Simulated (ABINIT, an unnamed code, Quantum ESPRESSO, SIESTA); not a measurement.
# ZrN (Fm-3m, 2 atoms in the cell) computed with different codes at matched settings

Relaxation of cell and atoms.

```
CELL_PARAMETERS angstrom
      0.00000     2.33992     2.33992
      2.33992     0.00000     2.33992
      2.33992     2.33992     0.00000
ATOMIC_POSITIONS crystal
  Zr 0.50000 0.50000 0.50000
  N  0.00000 0.00000 0.00000
```

Shared settings, as the unnamed code writes them: kpoints.mp_grid.grid = 8 8 8; scf.occupations.method = fermi_dirac; scf.occupations.width = 0.05 eV. Potentials and cutoffs stand in the table.

```csv
code,model,final volume (Å³/atom),cutoff
ABINIT,"PBE, norm-conserving pseudopotentials (PseudoDojo nc-sr-05 PBE standard)",12.15,42 Ha
unnamed code,"PBE, PAW files",12.14,default
SIESTA,"GGA PBE, numerical atomic orbitals DZP, PseudoDojo PBE standard norm-conserving potentials (rewritten from UPF to PSML)",12.32,grid 350 Ry
Quantum ESPRESSO,"PBE, PseudoDojo standard norm-conserving (PBE) pseudopotentials",12.15,85 Ry
```

The spread over the programs that give each value: final volume within 0.18 Å³/atom.

SIESTA uses small atom-centred bases, whose incompleteness enters pressures, forces and empty levels differently from a plane-wave cutoff. The programs treat the finite-basis stress differently while the cell relaxes: the unnamed code adds an estimate of it, ABINIT smooths its cutoff (ecutsm).

The starting cell comes from a database of computed structures (which also holds hypothetical and non-ambient phases and stackings), without a prior relaxation at this level. Its lattice was rescaled by a random factor within 2.5 % of one.

Left out of this page: GPAW (not drawn, or without a comparable value).

Keys are those of the unnamed code.
